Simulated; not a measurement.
Base system: SnSe in the rock salt structure (space group Fm-3m, No. 225; a = 6.019 Å). Axes: x, y, z lie along the cube axes.

Level of theory: r2SCAN, scalar-relativistic without spin-orbit coupling, earlier PAW set.

Base values:

The volume per atom is 27.26 Å³.

One thing is altered: uniaxial stress, 8 GPa compression along z, with the cell and atoms free to relax against it.

### Question
Estimate the effect on the volume per atom.

### Answer
The volume per atom drops by 1.04 Å³ (27.26 Å³ → 26.22 Å³).

### Question
How does this affect the mean lateral Poisson ratio?

### Answer
The mean lateral Poisson ratio comes out as 0.08.

### Question
What does the calculation give for the secant Young's modulus along z after the change?

### Answer
The secant Young's modulus along z amounts to 180 GPa.

### Question
What happens to the energy relative to the base?

### Answer
The energy goes up by 28 meV/atom.

Load acts through the strain it causes; cell and atoms are relaxed under it. Beyond what the load breaks, stability against distortions was not tested.
